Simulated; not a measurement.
Substrate model: Ge(100) surface of dimers buckled in the p(2x2) pattern, one row of 4 dimers, 4 layers, bottom layer H-capped and fixed; cell 8.1 x 16.1 Å; about 5 Å thick over the host's atoms, 24 atoms held; the lower dihydride is canted and the layers over it are shifted sideways by a few tenths of an Å, alike in all states. Calculation: PBE-D3(BJ) (plane waves to 420 eV, PAW). Sampling: 2x1x1 k points. The slab states were run without spin polarisation. Results hold for this slab, coverage and mesh. All energies are electronic energies at 0 K, without vibrations. Each state was relaxed from one prepared geometry.

One Si2Cl6 a cell is brought to Ge(100) with buckled dimers. Relaxed result near the molecule:

```
atom    x (Å)   y (Å)   z (Å)
------  -----  ------  ------
Si(b0)  4.936   8.761  10.291
Si(b1)  4.023  10.831  10.898
Cl(b2)  3.399  10.736  12.845
Cl(b3)  5.459  12.270  10.694
Cl(b4)  2.421  11.253   9.697
Cl(b5)  3.447   7.371  10.124
Cl(b6)  6.302   8.171  11.695
Cl(b7)  5.905   8.948   8.485
```

Question: What is the adsorption energy against the free Si2Cl6 and the slab before, and how much of it is dispersion?

Answer: -0.58 eV (negative: bound); the D3 term gives -0.58 eV of it. Its closest contacts to the rest of the cell: Cl(b7)...Ge(26) 3.27 Å, Cl(b4)...Ge(24) 3.73 Å, Cl(b7)...Ge(24) 3.77 Å.
